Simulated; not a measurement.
## Effect of pressure 45 GPa on C

Take C in the diamond structure (space group Fd-3m, No. 227; a = 3.560 Å) as the base.

It is then changed as follows: cell and atoms relaxed at a pressure of 45 GPa.

The values are results of r2SCAN (PAW, no SOC), not measurements. Settings: 16×16×16 k-points, 0.05 eV Fermi–Dirac smearing.

The density grows by 0.316 g/cm³, from 3.54 g/cm³ to 3.85 g/cm³ and the shortest interatomic distance drops by 0.0433 Å, from 1.542 Å to 1.498 Å. The enthalpy H = E + PV relative to the base's energy is +1.52 eV/atom and the band gap increases by 0.21 eV (4.36 eV → 4.57 eV). The smallest direct gap increases by 0.24 eV (5.90 eV → 6.14 eV) and the electron mass goes from 1.8 mₑ along k, 0.28 mₑ across (off the special points) to 1.6 mₑ along k, 0.27 mₑ across (off the special points).

Load acts through the strain it causes; cell and atoms are relaxed under it. Effective masses come from finite differences of ±0.01 Å⁻¹. Along k means along the line from Γ to the band edge. Whether these cells are dynamically stable was not tested. Competing high-pressure phases were not computed.
